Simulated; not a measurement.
Consider CdSe in the zinc blende structure (space group F-43m, No. 216).

```xyz
2
Lattice="0.0000 3.0666 3.0666 3.0666 0.0000 3.0666 3.0666 3.0666 0.0000" Properties=species:S:1:pos:R:3 pbc="T T T"
Se     4.6000     4.6000     4.6000
Cd     0.0000     0.0000     0.0000
```

Cartesian axes are those of the cell as printed.

The values are results of r2SCAN, PAW, 500 eV (without spin-orbit coupling), not measurements.

One change was made to it. Results:

The width of the top valence band grows by 0.08 eV, from 2.12 eV to 2.20 eV; the band gap rises by 0.04 eV (1.04 eV → 1.08 eV); the electron mass (principal values) goes from 0.093 mₑ to 0.095 mₑ; the gap character is still direct at Γ.

Question: Which change produced these results?
(A) isotropic strain +1.24 %
(B) isotropic strain −0.59 %
(C) strain (xx, yy, zz, yz, xz, xy) = (−0.26, −0.12, +1.90, +0.48, +0.34, −0.10) %
(D) shear ε_xz = −2.31 %
(E) uniaxial strain ε_zz = +0.70 %

Answer: B, isotropic strain −0.59 %. For comparison, the band gap in the other runs: isotropic strain +1.24 % gives 0.96 eV; strain (xx, yy, zz, yz, xz, xy) = (−0.26, −0.12, +1.90, +0.48, +0.34, −0.10) % gives 0.97 eV; uniaxial strain ε_zz = +0.70 % gives 1.02 eV; shear ε_xz = −2.31 % gives 0.92 eV.

Effective masses come from finite differences of ±0.01 Å⁻¹. Relaxations keep the symmetry of their start, so a distortion to a lower symmetry or another phase is not found. Labels are those of the standard path for the cell's own space group.
